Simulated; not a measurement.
We consider fluorite HgF2, described by PBE-D3(BJ) (PAW).

Run with plane-wave cutoff 500 eV, scalar-relativistic PAW data made under PBE.

Computed at the level's own relaxed cell.

Give the computed volume per atom and lattice parameter a.


- volume per atom = 14.70 Å³/atom
- lattice parameter a = 5.608 Å

Spin–orbit coupling is not included; it can shift volumes and moduli of such heavy elements.

Computing time: about 12 core-seconds (a rough figure).

The program is a quantum-chemistry and plane-wave code.
